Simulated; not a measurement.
Rocksalt MgSe under load (space group Immm), r2SCAN with spin-orbit coupling, rigid bands. Condition of this run: uniaxial stress along [110] of 2 GPa (compression positive) (the target of the relaxation). Band gap 2.28 eV, N_c = 9.90e18 cm⁻³ and N_v = 1.81e19 cm⁻³ at 300 K, conductivity masses along y (a = (-0.03, 2.72, 2.75) Å; b = (2.72, -0.03, 2.75) Å; c = (2.69, 2.69, 0.00) Å) of 0.330 mₑ (electrons) and 0.671 mₑ (holes). Take k_BT = 0.02585 eV.

**Question.** A film of it is 3 nm thick, with its normal along y. Estimate the confinement energies in an infinite well.

**Answer.** ħ²π²/(2m t²) = 0.376 eV·nm²/(m/mₑ × t²) gives 127 meV for electrons and 62.3 meV for holes, so the gap would widen to about 2.47 eV. Finite barriers and nonparabolic bands lower this, and with several valleys or bands the heaviest mass along the normal sets the lowest level, not this average.

**Question.** What built-in voltage has an abrupt junction with N_A = 1e16 and N_D = 1e18 cm⁻³, all dopants ionised?

**Answer.** V_bi = E_g/e − (k_BT/e) ln(N_c N_v/(N_A N_D)) = 2.28 − 0.02585 × 9.79 = 2.03 V, for the computed gap.

**Question.** Find the intrinsic carrier density and the intrinsic Fermi level.

**Answer.** n_i = √(N_c N_v) exp(−E_g/2k_BT) = 1.34e19 × exp(−44.10) ≈ 1 cm⁻³. The level lies (k_BT/2) ln(N_v/N_c) = 8 meV from mid-gap (positive towards the conduction band). Each 0.1 eV added to the gap lowers n_i by a factor of 6.9.

Rigid bands with the computed gap; masses take one relaxation time for all states.
